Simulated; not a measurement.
**K2Sn2O3 (I2₁3, No. 199, 14 atoms in the cell; start mp-8624)**

The numbers are results of G0W0@PBEsol (plane waves, hard PAW, contour deformation, complete-basis limit), not measurements.

Settings: largest k mesh 6×6×6 (not extrapolated in the mesh).

Cell (relaxed with PBEsol):

```
K2Sn2O3
1.0
   -4.15859     4.15859     4.15859
    4.15859    -4.15859     4.15859
    4.15859     4.15859    -4.15859
K Sn O
4 4 6
Direct
  0.02063   0.50000   0.00000
  0.00000   0.02063   0.50000
  0.47937   0.47937   0.47937
  0.50000   0.00000   0.02063
  0.00598   0.00598   0.00598
  0.50000   0.00000   0.49402
  0.49402   0.50000   0.00000
  0.00000   0.49402   0.50000
  0.97729   0.25000   0.22729
  0.52271   0.75000   0.27271
  0.22729   0.97729   0.25000
  0.27271   0.52271   0.75000
  0.25000   0.22729   0.97729
  0.75000   0.27271   0.52271
```

| Quantity | Result |
|---|---|
| band gap | 2.17 eV |

Note: filled d or f shells below the valence bands can shift G0W0 gaps through exchange with them, which wasn't tested here; the gap holds a correction of +0.40 eV to the complete basis.

Spin–orbit coupling is not included.

The computed numbers hold no vibrational or temperature effects.

A start named mp-… is a Materials Project structure, which need not be a measured phase.
